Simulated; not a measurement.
The starting structures come from a database of crystals and need not be the phases stable at ambient conditions.

By PBEsol, the system below comes out a metal.

Without scattering a metal conducts by its projected Fermi surface.

Here is the system:

```
CELL_PARAMETERS angstrom
      2.89056     0.00000     0.00000
      0.00000     4.08786     0.00000
      1.44528     2.04393     1.47477
ATOMIC_POSITIONS crystal
  Au 0.00000 0.00000 0.00000
```

The cell is strained (lengths across the current scaled by 0.98, ions clamped); by PBEsol it stands under a pressure of -3.9 GPa.

The current flows along the normal of the first two printed cell vectors. No spin-orbit coupling; the value is a mean over 0.1 eV about the Fermi level.

Problem. State the ballistic conductance per area according to PBEsol run with an electronic-structure code.

Solution. 0.90 × 10¹⁵ S/m² for both spins.
